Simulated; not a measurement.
Cost and result by functional for the adsorption energy of NH2 on the 1x1 (100) surface of rock-salt TiC (cut with top plane C + Ti), one in a 2x2 cell, started at the site 'top C', in the program (plane waves, PAW). Single points on the PBE structure, on one kind of machine; costs are rough ratios of the slab run's core time (references not counted) to the cheapest single point. r2SCAN's cost holds its higher cutoff (500 against 420 eV). Differences are taken against r2SCAN for comparison alone: no measured value is at hand, so the table doesn't rank accuracy.

Host crystal: rock-salt TiC, a metal or without a clear band gap (PBE).

Set-up: 35 atoms, 6.6 Å thick at the start under the adsorbate (thin: gaps and levels are the slab's own); mesh 5x5x1; 0.1 eV smearing; dipole correction on; 16 atoms held, the rest relaxed; symmetry of the start imposed; spin-polarised, no spin-orbit, no U, no dispersion correction. The starting moment vanished. At the end it is bonded to C. In PBE it is, or lies within 0.03 eV of, the lowest of the starts that converged. These notes are the PBE run's. r2SCAN: The program's check for a lower electronic state was not made. Adsorption energies are against NH3(g) − ½ H2(g). A negative adsorption energy means that the adsorbate is more stable on the surface than in its reference.

```csv
functional,relative cost,adsorption energy (eV),less r2SCAN (eV)
RPBE,1,1.10,0.34
r2SCAN,2,0.75,0.00
PBE (the relaxed run's value),–,0.81,0.06
```

The values span 0.34 eV, while the single points' costs differ by a factor of roughly 2. Differences are of unrounded values.

The program is a code for electronic structure.
